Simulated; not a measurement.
**Response to strain in Ca**

Take Ca in the fcc (Cu type) structure (space group Fm-3m, No. 225; a = 5.527 Å; relaxed with 0.1 eV smearing) as the base. Axes: x, y, z lie along the cube axes.

Strains are applied to the cell and any free atomic positions relax; under biaxial strain the out-of-plane vector relaxes too.

Method: PBE, PAW, cutoff 420 eV, no SOC.

Notes on the quantities. energy relative to the base: free energy F.

| biaxial strain, plane normal [111], relaxed out of plane (%) | energy relative to the base (meV/atom) |
|---|---|
| -2.5 | 7.6 |
| -2.08 | 5.2 |
| -1.67 | 3.3 |
| -1.25 | 1.9 |
| -0.83 | ? |
| -0.42 | 0.2 |
| 0 | 0.0 |

**Question.** Fit ΔE = Aε² + Bε³ (ε in %) to the rows shown and predict the withheld row.

**Answer.** Least squares on the printed values gives A = 1.15 and B = -0.024 meV/atom (largest residual 0.0 meV/atom); this predicts 0.8 meV/atom, and the run gives 0.8 meV/atom, in agreement.

Whether these cells are dynamically stable was not tested.
